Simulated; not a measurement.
A computed series for Nb2N: element substitutions

Start from Nb2N (space group P-31m, No. 162; a cell from a computed database, its experimental status unchecked).

```
CELL_PARAMETERS angstrom
      5.26697     0.00000     0.00000
     -2.63348     4.56133     0.00000
      0.00000     0.00000     4.94374
ATOMIC_POSITIONS crystal
  Nb 0.00000 0.33349 0.75109
  Nb 0.00000 0.66651 0.24891
  Nb 0.66651 0.66651 0.75109
  Nb 0.33349 0.33349 0.24891
  Nb 0.33349 0.00000 0.75109
  Nb 0.66651 0.00000 0.24891
  N  0.66667 0.33333 0.50000
  N  0.33333 0.66667 0.50000
  N  0.00000 0.00000 0.00000
```

Each row replaces one element on all its sites; cell and atoms are relaxed. In Nb2I and Nb2Sb the Nb atoms move far from their starting sites and form close Nb–Nb pairs (2.43 Å), so these two keep the space group but not the Nb2N structure.

All numbers come from PBEsol, without spin-orbit coupling.

```
case    c/a ratio  volume per atom
------  ---------  ---------------
base        0.939         13.20 Å³
N → I       1.119         23.69 Å³
N → C       0.915         13.75 Å³
N → Sb      0.938         23.49 Å³
```

No phonon test of stability was made. As relaxed here, Nb2I and Nb2Sb are hypothetical phases. Nb2C is a known carbide, and an ordered form of this structure type has been reported. The final runs are not spin-polarised. An odd electron count without spin: Nb2I, Nb2N and Nb2Sb. Nb2I has a high density of states at the Fermi level and may be magnetic at this level.
